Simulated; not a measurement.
Method: PBE (plane waves to 420 eV, PAW).

Plane-averaged electrostatic potential energy along the normal, in eV from the Fermi level, for a constructed model of the (111) surface of fcc Ir, a pseudomorphic layer of Ta in the host's stacking (bottom of the slab: a bare face, its two planes held):

```json
[
 {"z (Å)": "3.61", "V (eV)": "5.53"},
 {"z (Å)": "3.89", "V (eV)": "5.53"},
 {"z (Å)": "4.17", "V (eV)": "5.53"},
 {"z (Å)": "4.44", "V (eV)": "5.53"},
 {"z (Å)": "4.72", "V (eV)": "5.52"},
 {"z (Å)": "5.00", "V (eV)": "5.51"},
 {"z (Å)": "5.28", "V (eV)": "5.49"},
 {"z (Å)": "5.56", "V (eV)": "5.43"},
 {"z (Å)": "5.83", "V (eV)": "5.32"},
 {"z (Å)": "6.11", "V (eV)": "5.08"},
 {"z (Å)": "6.39", "V (eV)": "4.55"},
 {"z (Å)": "6.67", "V (eV)": "3.43"},
 {"z (Å)": "6.94", "V (eV)": "0.98"},
 {"z (Å)": "7.22", "V (eV)": "-4.97"},
 {"z (Å)": "7.50", "V (eV)": "-14.18"},
 {"z (Å)": "7.78", "V (eV)": "-21.64"},
 {"z (Å)": "8.06", "V (eV)": "-23.79"},
 {"z (Å)": "8.33", "V (eV)": "-19.57"},
 {"z (Å)": "8.61", "V (eV)": "-11.20"},
 {"z (Å)": "8.89", "V (eV)": "-3.44"},
 {"z (Å)": "9.17", "V (eV)": "-1.51"},
 {"z (Å)": "9.44", "V (eV)": "-5.85"},
 {"z (Å)": "9.72", "V (eV)": "-14.64"},
 {"z (Å)": "10.00", "V (eV)": "-22.04"},
 {"z (Å)": "10.28", "V (eV)": "-24.34"},
 {"z (Å)": "10.56", "V (eV)": "-20.37"},
 {"z (Å)": "10.83", "V (eV)": "-12.13"},
 {"z (Å)": "11.11", "V (eV)": "-4.18"},
 {"z (Å)": "11.39", "V (eV)": "-1.92"},
 {"z (Å)": "11.67", "V (eV)": "-6.09"},
 {"z (Å)": "11.94", "V (eV)": "-14.77"},
 {"z (Å)": "12.22", "V (eV)": "-22.10"},
 {"z (Å)": "12.50", "V (eV)": "-24.32"},
 {"z (Å)": "12.78", "V (eV)": "-20.26"},
 {"z (Å)": "13.06", "V (eV)": "-11.97"},
 {"z (Å)": "13.33", "V (eV)": "-4.02"},
 {"z (Å)": "13.61", "V (eV)": "-1.69"},
 {"z (Å)": "13.89", "V (eV)": "-5.58"},
 {"z (Å)": "14.17", "V (eV)": "-14.20"},
 {"z (Å)": "14.44", "V (eV)": "-21.77"},
 {"z (Å)": "14.72", "V (eV)": "-24.37"},
 {"z (Å)": "15.00", "V (eV)": "-20.66"},
 {"z (Å)": "15.28", "V (eV)": "-12.52"},
 {"z (Å)": "15.56", "V (eV)": "-4.40"},
 {"z (Å)": "15.83", "V (eV)": "-1.77"},
 {"z (Å)": "16.11", "V (eV)": "-5.53"},
 {"z (Å)": "16.39", "V (eV)": "-14.09"},
 {"z (Å)": "16.67", "V (eV)": "-21.66"},
 {"z (Å)": "16.94", "V (eV)": "-24.27"},
 {"z (Å)": "17.22", "V (eV)": "-20.53"},
 {"z (Å)": "17.50", "V (eV)": "-12.36"},
 {"z (Å)": "17.78", "V (eV)": "-4.10"},
 {"z (Å)": "18.06", "V (eV)": "-1.02"},
 {"z (Å)": "18.33", "V (eV)": "-3.45"},
 {"z (Å)": "18.61", "V (eV)": "-11.32"},
 {"z (Å)": "18.89", "V (eV)": "-19.77"},
 {"z (Å)": "19.17", "V (eV)": "-24.16"},
 {"z (Å)": "19.44", "V (eV)": "-22.12"},
 {"z (Å)": "19.72", "V (eV)": "-14.81"},
 {"z (Å)": "20.00", "V (eV)": "-6.13"},
 {"z (Å)": "20.28", "V (eV)": "-1.96"},
 {"z (Å)": "20.56", "V (eV)": "-3.86"},
 {"z (Å)": "20.83", "V (eV)": "-9.93"},
 {"z (Å)": "21.11", "V (eV)": "-17.68"},
 {"z (Å)": "21.39", "V (eV)": "-23.30"},
 {"z (Å)": "21.67", "V (eV)": "-22.75"},
 {"z (Å)": "21.94", "V (eV)": "-16.46"},
 {"z (Å)": "22.22", "V (eV)": "-8.77"},
 {"z (Å)": "22.50", "V (eV)": "-2.59"},
 {"z (Å)": "22.78", "V (eV)": "1.07"},
 {"z (Å)": "23.06", "V (eV)": "3.02"},
 {"z (Å)": "23.33", "V (eV)": "4.09"},
 {"z (Å)": "23.61", "V (eV)": "4.66"},
 {"z (Å)": "23.89", "V (eV)": "4.97"},
 {"z (Å)": "24.17", "V (eV)": "5.13"},
 {"z (Å)": "24.44", "V (eV)": "5.21"},
 {"z (Å)": "24.72", "V (eV)": "5.25"},
 {"z (Å)": "25.00", "V (eV)": "5.28"},
 {"z (Å)": "25.28", "V (eV)": "5.29"},
 {"z (Å)": "25.56", "V (eV)": "5.29"},
 {"z (Å)": "25.83", "V (eV)": "5.30"}
]
```

Set-up: 7 atoms, 14.0 Å thick at the start with caps and adatoms (thin: gaps and levels are the slab's own); mesh 16x16x1; 0.1 eV smearing; dipole correction on; 2 atoms held, the rest relaxed; symmetry of the start imposed; no spin, no spin-orbit, no U. In PBE it lies 0.04 eV a 1x1 cell over the lowest computed structure of the same composition (a pseudomorphic layer of Ta in the other hollow).

The vacuum level lies 5.30 eV above the Fermi level over the top face and 5.53 eV above it under the bottom face.
